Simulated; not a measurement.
Start of a relaxation of bcc W (1 1 1) on zinc-blende InAs (1 1 1) (film strained to the substrate, faces as cut), prepared with a machine-learned potential:

```
CELL_PARAMETERS angstrom
      4.37394     0.00000    -0.02201
      2.18697     3.78794    -0.00173
     -1.43032     1.02093    24.21514
ATOMIC_POSITIONS crystal
  As 0.47152 0.55467 0.00398
  As 0.23346 0.67307 0.16616
  As 0.60454 0.97988 0.31351
  As 0.01480 0.26388 0.46132
  In 0.88981 0.34611 0.13156
  In 0.25326 0.65707 0.27795
  In 0.66201 0.94228 0.42441
  In 0.91312 0.35093 0.57262
  W  0.29466 0.65642 0.65842
  W  0.61210 0.99896 0.62792
  W  0.67114 0.96488 0.73979
  W  0.98245 0.31088 0.69861
  W  0.04667 0.27405 0.81863
  W  0.35843 0.61972 0.77851
  W  0.42044 0.58425 0.89655
  W  0.73456 0.92859 0.85864
  W  0.79156 0.89586 0.97297
  W  0.10813 0.23881 0.93955
```

All values below come from PBE (plane waves to 420 eV, PAW). Scalar-relativistic, without spin–orbit coupling; the runs are not spin-polarised. Its k-point mesh 8×8×1, Fermi–Dirac width 0.05 eV.

Held fixed: cell quantities a, b, gamma; free forces relaxed under 0.04 eV/Å.

**Question.** What does it relax into, and how much energy is released?

**Answer.** The energy falls by 1.094 eV, and the end has space group P1.

```
CELL_PARAMETERS angstrom
      4.37232    -0.00254     0.12117
      2.18484     3.78461     0.18578
     -0.64134     1.76364    23.49146
ATOMIC_POSITIONS crystal
  As 0.46615 0.36815 0.01700
  As 0.17691 0.94188 0.15260
  As 0.56108 0.16759 0.30498
  As 0.94582 0.39820 0.45708
  In 0.82986 0.63649 0.11161
  In 0.21483 0.86005 0.26626
  In 0.59976 0.09001 0.41909
  In 0.98426 0.33481 0.57021
  W  0.34692 0.60781 0.65897
  W  0.67168 0.95790 0.63363
  W  0.70803 0.88537 0.74292
  W  0.02792 0.24546 0.70296
  W  0.06858 0.16402 0.82486
  W  0.38826 0.52477 0.78382
  W  0.42777 0.44530 0.90270
  W  0.74849 0.80409 0.86480
  W  0.78759 0.72535 0.98184
  W  0.10877 0.08307 0.94576
```
